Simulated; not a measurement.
Consider a (001) superlattice of 4 unit cells of SrTiO3 and 1 of KTaO3 (both in the cubic perovskite type), in-plane lattice that of SrTiO3; the cell holds Sr4O15Ti4K1Ta1 (untilted, as the cell's symmetry holds it, where a distortion can lie lower; relaxed to a polar state, with Sr and Ti shifted one way against O along the normal, which lengthens the cell).

The numbers are results of PBE (plane waves to 420 eV, PAW), not measurements. Spin–orbit coupling is left out; the runs are not spin-polarised. Its k-point mesh 9×9×2, Fermi–Dirac width 0.05 eV.

Q: Predict its period.

A: The period comes out as 20.04 Å and the in-plane lattice vector is 3.936 Å. The strain of bulk KTaO3 held on this lattice, in plane and along the normal is -2.19 %, then +0.83 %.
